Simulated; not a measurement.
```yaml
crystal:
  lattice:
    - [3.90773, 0.00000, 0.00000]
    - [0.00000, 3.90773, 0.00000]
    - [0.00000, 0.00000, 34.00005]
  atoms:
    - { symbol: Si, position: [0.00000, 0.00000, 0.99993] }
    - { symbol: Si, position: [0.50000, 0.00000, 0.03967] }
    - { symbol: Si, position: [0.50000, 0.50000, 0.07959] }
    - { symbol: Si, position: [0.00000, 0.50000, 0.11949] }
    - { symbol: Si, position: [0.00000, 0.00000, 0.15938] }
    - { symbol: Si, position: [0.50000, 0.00000, 0.19927] }
    - { symbol: Si, position: [0.50000, 0.50000, 0.23916] }
    - { symbol: Si, position: [0.00000, 0.50000, 0.27905] }
    - { symbol: Si, position: [0.00000, 0.00000, 0.31894] }
    - { symbol: Si, position: [0.50000, 0.00000, 0.35884] }
    - { symbol: Si, position: [0.50000, 0.50000, 0.39876] }
    - { symbol: Si, position: [0.00000, 0.50000, 0.43851] }
    - { symbol: Ge, position: [0.00000, 0.00000, 0.48002] }
    - { symbol: Ge, position: [0.50000, 0.00000, 0.52358] }
    - { symbol: Ge, position: [0.50000, 0.50000, 0.56700] }
    - { symbol: Ge, position: [0.00000, 0.50000, 0.61047] }
    - { symbol: Ge, position: [0.00000, 0.00000, 0.65397] }
    - { symbol: Ge, position: [0.50000, 0.00000, 0.69747] }
    - { symbol: Ge, position: [0.50000, 0.50000, 0.74097] }
    - { symbol: Ge, position: [0.00000, 0.50000, 0.78447] }
    - { symbol: Ge, position: [0.00000, 0.00000, 0.82796] }
    - { symbol: Ge, position: [0.50000, 0.00000, 0.87144] }
    - { symbol: Ge, position: [0.50000, 0.50000, 0.91486] }
    - { symbol: Ge, position: [0.00000, 0.50000, 0.95842] }
```

Values marked by level come from PBE (plane waves to 420 eV, PAW); r2SCAN (plane waves to 500 eV, PAW). Geometries and values that name no level are of the first. Scalar-relativistic, without spin–orbit coupling; PBE gaps are too small against experiment. Its k-point mesh 8×8×1, Fermi–Dirac width 0.01 eV.

**Question.** This cell holds two materials in layers. Name them, and give its gap and band alignment.

**Answer.** A (001) superlattice of 6 double layers of Si and 6 of Ge (both in the diamond structure), in-plane lattice that of Si strained by +1 %; the cell holds Si12Ge12. Offsets are the edge of Ge less that of Si, for the strained bulk materials. The broken gap comes from r2SCAN's too small gap of Si: with a realistic gap, Si's conduction edge lies above Ge's valence edge, and the alignment is type II (staggered).
```
Item                                                                                   Value
---------------------------------------------------------------------  ---------------------
strain of bulk Si held on this lattice, in plane and along the normal  +1.03 %, then -0.78 %
strain of bulk Ge held on this lattice, in plane and along the normal  -4.08 %, then +2.79 %
PBE gap of the superlattice over the mesh and listed points off it             under 0.05 eV
r2SCAN gap of the superlattice over the mesh and listed points off it                0.20 eV
valence offset (r2SCAN)                                                             +0.73 eV
conduction offset (r2SCAN)                                                          +0.28 eV
alignment (r2SCAN)                                                     type III (broken gap)
```
